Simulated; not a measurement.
**Pt: response to strain**

Base system: Pt in the fcc (Cu type) structure (space group Fm-3m, No. 225; a = 3.9721 Å; relaxed with 0.1 eV smearing). Axes: x, y, z lie along the cube axes.

Strains are applied to the cell and any free atomic positions relax; under biaxial strain the out-of-plane vector relaxes too; under stress the whole cell relaxes.

Levels (PAW): PBE (420 eV, scalar-relativistic without spin-orbit coupling); r2SCAN (500 eV, no spin-orbit coupling).

The base cell above is that of PBE; each level relaxes its own structures.

Notes on the quantities. energy relative to the base: free energy F.

```csv
case,"energy relative to the base, PBE","energy relative to the base, r2SCAN"
"biaxial strain −3.17 %, plane normal [001], relaxed out of plane",+26 meV/atom,+27 meV/atom
"biaxial strain −0.31 %, plane normal [001], relaxed out of plane",+0.2 meV/atom,?
"biaxial strain −0.17 %, plane normal [110], relaxed out of plane",+0.1 meV/atom,+0.1 meV/atom
"biaxial strain +4.02 %, plane normal [110], relaxed out of plane",+51 meV/atom,?
"biaxial strain +0.45 %, plane normal [111], relaxed out of plane",+0.6 meV/atom,?
"biaxial strain +1.32 %, plane normal [111], relaxed out of plane",+5.0 meV/atom,+5.0 meV/atom
isotropic strain −3.60 %,+165 meV/atom,?
uniaxial strain ε_xx = −3.09 %,+15 meV/atom,+16 meV/atom
"strain tensor (xx, yy, zz, yz, xz, xy) = (−0.88, −0.32, +0.72, +1.28, +0.49, −0.39) %",+3.5 meV/atom,?
"strain tensor (xx, yy, zz, yz, xz, xy) = (−0.54, +1.53, +0.24, +0.21, −0.21, +0.39) %",+3.0 meV/atom,?
"uniaxial stress, 1 GPa tension along x",+0.4 meV/atom,+0.3 meV/atom
"strain tensor (xx, yy, zz, yz, xz, xy) = (+0.77, +0.75, +1.38, −0.72, +1.71, +0.08) %",+13 meV/atom,+14 meV/atom
```

**Question.** What belongs in the blanks?

**Answer.** 
- biaxial strain −0.31 %, plane normal [001], relaxed out of plane, energy relative to the base, r2SCAN: +0.2 meV/atom
- biaxial strain +4.02 %, plane normal [110], relaxed out of plane, energy relative to the base, r2SCAN: +52 meV/atom
- biaxial strain +0.45 %, plane normal [111], relaxed out of plane, energy relative to the base, r2SCAN: +0.6 meV/atom
- isotropic strain −3.60 %, energy relative to the base, r2SCAN: +177 meV/atom
- strain tensor (xx, yy, zz, yz, xz, xy) = (−0.88, −0.32, +0.72, +1.28, +0.49, −0.39) %, energy relative to the base, r2SCAN: +3.4 meV/atom
- strain tensor (xx, yy, zz, yz, xz, xy) = (−0.54, +1.53, +0.24, +0.21, −0.21, +0.39) %, energy relative to the base, r2SCAN: +3.1 meV/atom

The two levels differ by at most about 12 meV/atom. They put the cases in the same order.

A biaxial case was relaxed in a doubled cell and then solved in the primitive one. Beyond what the load breaks, stability against distortions was not tested. The final runs are not spin-polarised. Pt lies near a magnetic instability that expansion can trigger; it was not tested.
